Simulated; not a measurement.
Consider the formation energy of MgCu3H (anti-perovskite, Pm-3m) from the elements. Reaction: Mg (hcp) + 3 Cu (fcc) + 1/2 H2 (gas) → MgCu3H (anti-perovskite). A negative value means that the right-hand side lies lower. The value is per atom of the solid.

MgCu3H (anti-perovskite, Pm-3m), 5 atoms in the cell; this is a structure built by hand that this text hasn't matched to a measured one; spin state with PBE: run without spin, k-point mesh 14×14×14 on the run's own vectors.
```yaml
crystal:
  lattice:
    - [3.84198, 0.00000, 0.00000]
    - [0.00000, 3.84198, 0.00000]
    - [0.00000, 0.00000, 3.84198]
  atoms:
    - { symbol: Mg, position: [0.00000, 0.00000, 0.00000] }
    - { symbol: Cu, position: [0.50000, 0.50000, 0.00000] }
    - { symbol: Cu, position: [0.50000, 0.00000, 0.50000] }
    - { symbol: Cu, position: [0.00000, 0.50000, 0.50000] }
    - { symbol: H, position: [0.50000, 0.50000, 0.50000] }
```

Mg (hcp, P6₃/mmc), 2 atoms in the cell, k-point mesh 24×24×12 on the run's own vectors. Conventional cell: a = 3.195 Å, b = 3.195 Å, c = 5.197 Å, α = 90.00°, β = 90.00°, γ = 120.00°.

Cu (fcc, Fm-3m), 1 atom in the cell; spin state with PBE: run without spin, k-point mesh 28×28×28 on the run's own vectors. Conventional cell: a = b = c = 3.630 Å, α = β = γ = 90.00°.

An isolated H2 molecule (singlet) in a box of 11 × 11 × 13 Å.

Computed with an electronic-structure code (plane waves, PAW), the program's default PAW set, cutoff 420 eV. The structures are at rest with PBE. Neutral cells; Fermi-Dirac smearing of at most 0.10 eV in the solids, energies taken to zero width. A dispersion term (D3(BJ), or D4 for r2SCAN) was computed beside these levels and is taken off wherever the name lacks it. Nuclei at rest; no vibrational terms. No structure search was made; lower ones may exist.

Task: Predict the value from PBE.

Result: 0.06 eV/atom, for Mg (hcp) + 3 Cu (fcc) + 1/2 H2 (gas) → MgCu3H (anti-perovskite).

The program is a quantum-chemistry and plane-wave code.
